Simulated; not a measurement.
Time series of an NVE run of PbTiO3 (tetragonal perovskite), cell Ti18Pb18O54, begun in the crystal structure [in the run: it stayed crystalline; density 6.96 g/cm³, volume +15 % from the start crystal's; cell edges -1, -2, +18 % from the start crystal's; besides heat or pressure, so large a change may be the level's miss, or another phase or state]. Calculation: PBE (plane waves, PAW). Free energies are counted from the first row's. On the run's last frame a denser k-mesh moved the forces by 0.016 eV/Å rms, the static pressure by -0.10 GPa and the free energy by -4 meV/atom, which is about how far such values are converged.

```csv
t (fs),F − F0 (eV),E_kin (eV),P (GPa),gap at the supercell's Γ (eV)
0.0,0.000,6.263,0.35,2.24
52.5,0.395,5.867,0.58,2.33
105.0,-0.162,6.426,-0.64,2.17
157.5,-0.100,6.362,-0.73,2.19
210.0,0.254,6.009,0.15,2.09
262.5,0.014,6.247,0.32,2.32
315.0,-0.626,6.887,0.30,2.31
367.5,0.136,6.126,0.44,2.19
420.0,-0.051,6.312,-0.43,1.89
472.5,-0.508,6.769,-0.79,2.25
525.0,0.265,5.999,0.24,2.11
577.5,0.051,6.213,0.63,2.17
630.0,0.276,5.984,0.60,2.26
682.5,0.428,5.836,-0.81,2.17
735.0,0.476,5.787,-0.28,2.09
787.5,-0.235,6.495,0.68,2.29
840.0,-0.659,6.920,0.41,2.37
892.5,0.810,5.456,-0.30,2.09
945.0,-0.347,6.607,0.04,2.41
997.5,0.238,6.026,0.34,2.05
1050.0,0.518,5.747,-0.30,2.26
1102.5,-0.135,6.396,-0.07,2.17
1155.0,0.547,5.715,0.46,2.40
1207.5,0.468,5.797,1.05,2.10
1260.0,0.210,6.049,0.18,2.40
1312.5,0.409,5.856,-0.74,2.16
1365.0,0.285,5.975,-0.67,2.22
1417.5,0.160,6.102,1.16,2.13
1470.0,0.127,6.135,0.87,2.25
1522.5,-0.301,6.562,-0.12,2.30
1575.0,0.453,5.808,0.46,2.36
```

### Question
Estimate the mean temperature and pressure of the run and judge its energy conservation.

### Answer
With 3N − 3 = 267 degrees of freedom, T = 2⟨E_kin⟩/((3N − 3)k_B) = 534 ± 2 K over all steps; mean pressure 0.05 ± 0.04 GPa; F + E_kin drifts by 0.00 meV/atom per ps, negligible against the kinetic energy of 68 meV/atom. The gap at the supercell's Γ point averages 2.24 eV.
